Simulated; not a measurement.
AgCl, pressure series

The reference is AgCl in the rock salt structure (space group Fm-3m, No. 225).

Space group Fm-3m (No. 225); a = b = c = 5.611 Å, α = β = γ = 90.00°

```
atom  site  symmetry       x       y       z
----  ----  --------  ------  ------  ------
Cl      4a      m-3m  0.0000  0.0000  0.0000
Ag      4b      m-3m  0.5000  0.5000  0.5000
```
(The calculation used a cell of 2 atoms; values per cell refer to that cell.)

Cell and atoms are relaxed at each pressure.

Levels (PAW): PBE (420 eV, no spin-orbit coupling); r2SCAN (500 eV, no spin-orbit coupling).

The base cell above is that of PBE; each level relaxes its own structures.

| case | shift of the gap caused by the change, PBE | shift of the gap caused by the change, r2SCAN |
|---|---|---|
| pressure −2 GPa | +0.03 eV | +0.01 eV |
| pressure −1 GPa | +0.01 eV | 0.00 eV |
| pressure 1.8 GPa | -0.01 eV | (withheld) |
| pressure 4.2 GPa | -0.02 eV | (withheld) |
| pressure 9 GPa | -0.01 eV | +0.04 eV |
| pressure 18 GPa | +0.04 eV | (withheld) |
| pressure 30 GPa | +0.13 eV | +0.22 eV |
| pressure 45 GPa | +0.26 eV | +0.37 eV |
| pressure 60 GPa | +0.38 eV | (withheld) |

**Question.** Some entries are withheld; estimate them.

**Answer.** 
- pressure 1.8 GPa, shift of the gap caused by the change, r2SCAN: 0.00 eV
- pressure 4.2 GPa, shift of the gap caused by the change, r2SCAN: +0.01 eV
- pressure 18 GPa, shift of the gap caused by the change, r2SCAN: +0.11 eV
- pressure 60 GPa, shift of the gap caused by the change, r2SCAN: +0.46 eV

The two levels differ by at most about 0.11 eV. From 18 GPa up, both widen the gap steadily, r2SCAN by more. At lower pressures the shifts are small and the levels order the cases differently: at 9 GPa the gap is slightly narrower than at zero pressure under PBE, but wider under r2SCAN.

Load acts through the strain it causes; cell and atoms are relaxed under it. No phonon test of stability was made. No other phases were tried under pressure.
